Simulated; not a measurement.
# (InP)7/(HgS)7 zinc blende (110) superlattice on Ge (HgS held in this type, which need not be the stable form) (the substrate's cell is 0.3 % off cubic on its mesh, so the two in-plane strains differ)

A (110) superlattice of 7 layers of InP and 7 of HgS (both in the zinc blende type), in-plane lattice that of Ge; the cell holds In7P7Hg7S7 (HgS held in this type, which need not be the stable form); the substrate's cell, relaxed on its own mesh, departs from cubic by 0.3 %.

These are PBE (plane waves to 420 eV, PAW) values and carry that method's errors. Spin–orbit coupling is left out; with elements this heavy it can move edges by tenths of an eV. Its k-point mesh 8×6×1, Fermi–Dirac width 0.01 eV.

| Quantity | Value |
|---|---|
| period | 30.51 Å |
| in-plane lattice vector | 4.078 Å |
| strain of bulk InP held on this lattice, in plane and along the normal | -3.23 and -3.50 %, then +2.58 % |
| strain of bulk HgS held on this lattice, in plane and along the normal | -3.76 and -4.02 %, then +3.86 % |
| PBE gap of the superlattice over the mesh and listed points off it | under 0.05 eV |

```xyz
28
Lattice="4.0776 0.0000 0.0000 0.0000 5.7506 0.0000 0.0000 0.0000 30.5108" Properties=species:S:1:pos:R:3 pbc="T T T"
In     0.0000    -0.1023    -0.0005
P      2.0388     1.3771     0.0246
In     2.0388     2.7343     2.1805
P      0.0000     4.2376     2.1500
In     0.0000    -0.1429     4.3208
P      2.0388     1.3595     4.3381
In     2.0388     2.7371     6.4928
P      0.0000     4.2400     6.4928
In     0.0000    -0.1429     8.6648
P      2.0388     1.3595     8.6474
In     2.0388     2.7343    10.8051
P      0.0000     4.2376    10.8356
In     0.0000    -0.1023    12.9861
P      2.0388     1.3771    12.9609
Hg     2.0388     2.7774    14.9955
S      0.0000     4.4177    15.1928
Hg     0.0000     0.1047    17.3698
S      2.0388     1.6458    17.3360
Hg     2.0388     2.9449    19.5476
S      0.0000     4.4999    19.5486
Hg     0.0000     0.0694    21.7482
S      2.0388     1.6278    21.7482
Hg     2.0388     2.9449    23.9487
S      0.0000     4.4999    23.9477
Hg     0.0000     0.1047    26.1265
S      2.0388     1.6458    26.1603
Hg     2.0388     2.7774    28.5008
S      0.0000     4.4177    28.3035
```
